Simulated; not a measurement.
Strongest site found for N on several surfaces, against ½ N2(g).

Calculation: PBE (plane waves to 420 eV, PAW).

Counted are starts at which the adsorbate stayed whole and on top. Thin slabs; no dispersion, zero-point or thermal terms; negative values mean binding. On Al at 7 Å², N was held by symmetry right above one Al atom, so that row differs from the other Al row in site as well as coverage, and N may bind more strongly elsewhere.

```tsv
surface, area an adsorbate	bonded to	E_ads (eV)	shortest bond to the host (Å)
bcc Mo (110), 7 Å²	3 Mo	-0.68	1.94
hexagonal WC (0001) (W on top), 7 Å²	3 W	-1.12	2.00
fcc Ni, ferromagnetic (111), 5 Å²	3 Ni	1.45	1.81
rock-salt TiC (100) (C + Ti on top), 38 Å²	C + 3 Ti	(withheld)	1.23
fcc Ni, ferromagnetic (111), 11 Å²	3 Ni	0.46	(withheld)
hcp Co, ferromagnetic (0001), 11 Å²	3 Co	0.10	1.74
bcc Mo (110), 28 Å²	3 Mo	(withheld)	1.95
fcc Al (111), 7 Å²	Al	3.55	1.83
fcc Al (111), 28 Å²	3 Al	(withheld)	1.84
```

Problem. Complete the blanks.

Solution. 
- rock-salt TiC (100) (C + Ti on top), 38 Å², E_ads (eV): -0.01
- fcc Ni, ferromagnetic (111), 11 Å², shortest bond to the host (Å): 1.73
- bcc Mo (110), 28 Å², E_ads (eV): -1.79
- fcc Al (111), 28 Å², E_ads (eV): -1.25
